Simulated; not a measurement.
A geometry from early in the relaxation of a Pt slab with (111) faces (5 atoms a cell, 5 planes), at the in-plane lattice given.

```yaml
crystal:
  lattice:
    - [2.77186, 0.00000, 0.00000]
    - [1.38593, 2.40050, 0.00000]
    - [0.00000, 0.00000, 26.50000]
  atoms:
    - { symbol: Pt, position: [0.66667, 0.66667, 0.30189] }
    - { symbol: Pt, position: [0.00000, 0.00000, 0.38729] }
    - { symbol: Pt, position: [0.33333, 0.33333, 0.47270] }
    - { symbol: Pt, position: [0.66667, 0.66667, 0.55810] }
    - { symbol: Pt, position: [0.00000, 0.00000, 0.64350] }
```

Model: 5-atom slab, 12x12x1 mesh, Fermi-Dirac 0.1 eV, dipole correction, one frame; held to the start's symmetry, so lower structures may exist; spin-polarised from one start with parallel moments (other orders not tried) (start moments in μB, atoms counted from 1: Pt1 0.5, Pt2 0.5, Pt3 0.5, Pt4 0.5, Pt5 0.5), no spin-orbit, no U. The starting moment vanished.

Q: Which of the free atoms feel forces over three tenths of the largest in PBE, and what are they?

A: 

```csv
atom,Fx (eV/Å),Fy,Fz
Pt1,0.00,0.00,-0.55
Pt5,0.00,0.00,0.55
Pt2,0.00,0.00,0.23
Pt4,0.00,0.00,-0.23
```
